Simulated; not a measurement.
Starting geometry of a relaxation of a model of amorphous Al28O43K2, as a machine-learned potential (CHGNet) left it. It is a model cell: composition and starting density were chosen by hand, and all elements were melted together.

```
CELL_PARAMETERS angstrom
      9.39704     0.00000     0.00000
      0.00000     9.39704     0.00000
      0.00000     0.00000     9.39704
ATOMIC_POSITIONS crystal
  Al 0.66616 0.87734 0.37244
  Al 0.83117 0.70380 0.10396
  Al 0.24842 0.36823 0.16179
  Al 0.87401 0.34834 0.62126
  Al 0.75015 0.60596 0.44227
  Al 0.35885 0.79927 0.88162
  Al 0.51341 0.70489 0.61114
  Al 0.71613 0.52195 0.89598
  Al 0.73582 0.05823 0.09730
  Al 0.74477 0.22738 0.34057
  Al 0.90856 0.31862 0.09908
  Al 0.44182 0.40913 0.40176
  Al 0.10622 0.32671 0.85935
  Al 0.06962 0.42584 0.40036
  Al 0.87756 0.83261 0.67081
  Al 0.64090 0.09251 0.63127
  Al 0.03097 0.66202 0.87126
  Al 0.52042 0.38282 0.73936
  Al 0.49636 0.66998 0.14770
  Al 0.54156 0.33779 0.11499
  Al 0.24664 0.58513 0.67948
  Al 0.41007 0.13530 0.90148
  Al 0.24379 0.23655 0.60026
  Al 0.65653 0.87126 0.90512
  Al 0.17860 0.74849 0.46347
  Al 0.17214 0.69297 0.15970
  Al 0.18237 0.93421 0.70253
  Al 0.90468 0.08490 0.84729
  O  0.03286 0.82352 0.55783
  O  0.06809 0.30530 0.55393
  O  0.93960 0.26051 0.78683
  O  0.75448 0.98438 0.75609
  O  0.53649 0.18638 0.75839
  O  0.52905 0.80399 0.26801
  O  0.33460 0.76661 0.57187
  O  0.11162 0.50404 0.80017
  O  0.26409 0.31657 0.34497
  O  0.71430 0.44198 0.71812
  O  0.37936 0.24106 0.07086
  O  0.56336 0.41124 0.93597
  O  0.74928 0.03463 0.28827
  O  0.23036 0.05436 0.56875
  O  0.02291 0.71982 0.04948
  O  0.88830 0.49177 0.48968
  O  0.57429 0.97928 0.50475
  O  0.19465 0.74393 0.79494
  O  0.79582 0.71402 0.29127
  O  0.56657 0.29225 0.32333
  O  0.92495 0.30550 0.29119
  O  0.10048 0.32220 0.04604
  O  0.56092 0.56412 0.46753
  O  0.52760 0.79800 0.78887
  O  0.79348 0.88302 0.03629
  O  0.33556 0.71671 0.05071
  O  0.64298 0.67111 0.01770
  O  0.13934 0.52104 0.22899
  O  0.01186 0.95232 0.78270
  O  0.76528 0.20937 0.53665
  O  0.43839 0.49083 0.19672
  O  0.85538 0.49681 0.02555
  O  0.90456 0.12802 0.02721
  O  0.18276 0.81707 0.29386
  O  0.85686 0.69428 0.80509
  O  0.71488 0.25627 0.12460
  O  0.17506 0.56221 0.50453
  O  0.56764 0.02375 0.99330
  O  0.42666 0.55803 0.72976
  O  0.40435 0.34093 0.57641
  O  0.72551 0.76210 0.55344
  O  0.30807 0.97803 0.85784
  O  0.26162 0.24655 0.79766
  K  0.03154 0.04738 0.36444
  K  0.37942 0.03741 0.30696
```

Calculation: PBE, scalar-relativistic without spin-orbit coupling (plane waves to 420 eV, PAW). Sampling: the zone centre alone; Fermi-Dirac width 0.02 eV; no spin polarisation. The cell may change its volume and shape.

Bonds are counted up to Al-Al 2.66 Å, Al-O 2.38 Å, Al-K 3.56 Å, O-O 1.58 Å, O-K 3.23 Å, K-K 4.47 Å. Two cations that share two anions don't count as bonded, nor two that share one unless they lie closer than Al-Al 2.59 Å, Al-K 3.47 Å, K-K 4.34 Å.

What does the relaxation do?

The energy falls by 22 meV/atom in 17 steps, and the largest force component goes from 0.31 to 0.022 eV/Å. The calculation finished and met its thresholds. The volume changes by +0.2 %, to 831.2 Å³ (the energy change holds a step of up to some meV/atom where a fresh plane-wave basis is taken at the new cell). Stress components of up to 0.0 GPa stay. Mean coordination at one set of cut-offs (metal atoms count anions alone where O, N, F or Cl are present): Al 4.68 to 4.64, O 3.35 to 3.37, K 6.50 to 7.50.

Which 12 atoms move most, and how (Å, apart from the cell's own change and a common shift)?


```json
[
 {"atom": "O55", "dx": "0.28", "dy": "-0.43", "dz": "0.43"},
 {"atom": "O60", "dx": "0.35", "dy": "-0.29", "dz": "-0.46"},
 {"atom": "Al17", "dx": "-0.11", "dy": "-0.42", "dz": "0.29"},
 {"atom": "O69", "dx": "0.00", "dy": "-0.21", "dz": "0.39"},
 {"atom": "O47", "dx": "0.01", "dy": "0.37", "dz": "0.23"},
 {"atom": "Al2", "dx": "-0.11", "dy": "0.38", "dz": "0.19"},
 {"atom": "Al24", "dx": "-0.14", "dy": "0.35", "dz": "-0.10"},
 {"atom": "O52", "dx": "-0.06", "dy": "-0.13", "dz": "0.29"},
 {"atom": "Al15", "dx": "0.08", "dy": "-0.21", "dz": "0.22"},
 {"atom": "O48", "dx": "0.09", "dy": "0.25", "dz": "-0.09"},
 {"atom": "O46", "dx": "-0.13", "dy": "-0.16", "dz": "0.19"},
 {"atom": "O41", "dx": "-0.17", "dy": "0.18", "dz": "-0.10"}
]
```
